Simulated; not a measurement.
# (BeTe)4/(MgS)4 zinc blende (110) superlattice on Si (MgS held in this type, which need not be the stable form)

A (110) superlattice of 4 layers of BeTe and 4 of MgS (both in the zinc blende type), in-plane lattice that of Si; the cell holds Be4Te4Mg4S4 (MgS held in this type, which need not be the stable form). Offsets are the edge of MgS less that of BeTe.

Values marked by level come from PBE (plane waves to 420 eV, PAW); HSE06 (plane waves to 420 eV, PAW). Geometries and values that name no level are of the first. Scalar-relativistic, without spin–orbit coupling; with elements this heavy it can move edges by tenths of an eV. Its k-point mesh 6×5×2, Fermi–Dirac width 0.01 eV. HSE06 ran on meshes of its own (5×4×5); its edges and gaps are taken over the mesh and over extra points off it, mostly where PBE has its edges.

- period: 16.49 Å
- in-plane lattice vector: 3.869 Å
- strain of bulk BeTe held on this lattice, in plane and along the normal: -3.39 and -3.47 %, then +1.89 %
- strain of bulk MgS held on this lattice, in plane and along the normal: -3.98 and -4.05 %, then +3.97 %
- PBE gap of the superlattice over the mesh and listed points off it: 1.55 eV
- valence offset, MgS less BeTe (PBE): -1.94 eV
- valence offset, MgS less BeTe (HSE06 edges on the PBE line-up): -2.23 eV

```
CELL_PARAMETERS angstrom
      3.86904     0.00000     0.00000
      0.00000     5.46735     0.00000
      0.00000     0.00000    16.49156
ATOMIC_POSITIONS crystal
  Be 0.00000 0.96152 0.99440
  Te 0.50000 0.21878 0.00581
  Be 0.50000 0.46231 0.12847
  Te 0.00000 0.71903 0.12116
  Be 0.00000 0.96231 0.24434
  Te 0.50000 0.21903 0.25165
  Be 0.50000 0.46152 0.37841
  Te 0.00000 0.71878 0.36700
  Mg 0.00000 0.02497 0.49948
  S  0.50000 0.29034 0.49251
  Mg 0.50000 0.52888 0.61963
  S  0.00000 0.79417 0.62628
  Mg 0.00000 0.02888 0.75319
  S  0.50000 0.29417 0.74653
  Mg 0.50000 0.52497 0.87333
  S  0.00000 0.79034 0.88030
```
